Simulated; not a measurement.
Consider Cu in the fcc (Cu type) structure (space group Fm-3m, No. 225; relaxed with 0.1 eV smearing).

```xyz
1
Lattice="0.0000 1.7819 1.7819 1.7819 0.0000 1.7819 1.7819 1.7819 0.0000" Properties=species:S:1:pos:R:3 pbc="T T T"
Cu     0.0000     0.0000     0.0000
```

Cartesian axes are those of the cell as printed.

Calculations: PBEsol (plane waves to 420 eV, PAW, without spin-orbit coupling).

Strains are applied to the cell and any free atomic positions relax.

One change was made to it. Results:

```tsv
quantity	base	after
shortest interatomic distance	2.520 Å	2.470 Å
energy relative to the base (free energy F)	0 meV/atom	+5.4 meV/atom
```

Problem. What was done to the base?
(A) tensor shear ε_xy = +0.86 %
(B) tensor shear ε_xy = +2.00 %
(C) tensor shear ε_xy = +0.29 %

Solution. B, tensor shear ε_xy = +2.00 %. For comparison, the energy relative to the base in the other runs: tensor shear ε_xy = +0.86 % gives +1.0 meV/atom; tensor shear ε_xy = +0.29 % gives +0.1 meV/atom.

Whether these cells are dynamically stable was not tested. All final runs are without spin polarisation.

The program is a quantum-chemistry and plane-wave code.
